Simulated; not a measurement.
**GaSe: thickness series**

Base system: GaSe in the beta-GaS type structure (space group P6_3/mmc, No. 194; a = 3.7536 Å, c = 16.1179 Å; layered, stacked along the Cartesian z axis).

Free-standing slabs (4 atom(s) a layer) normal to the stacking axis with 15 Å of vacuum; in-plane cell relaxed.

Computed with DFT with r2SCAN+rVV10, PAW potentials and a 500 eV plane-wave cutoff, no spin-orbit coupling.

Candidates:
(a) 3 layers
(b) 1 layer
(c) 4 layers
(d) 2 layers

For the base:

| Property | Value |
|---|---|
| Band gap | 1.47 eV |

Question: Order them by band gap, lowest first.

Answer: (c) 4 layers (1.73 eV), (a) 3 layers (1.86 eV), (d) 2 layers (2.09 eV), (b) 1 layer (2.59 eV)

No phonon test of stability was made.
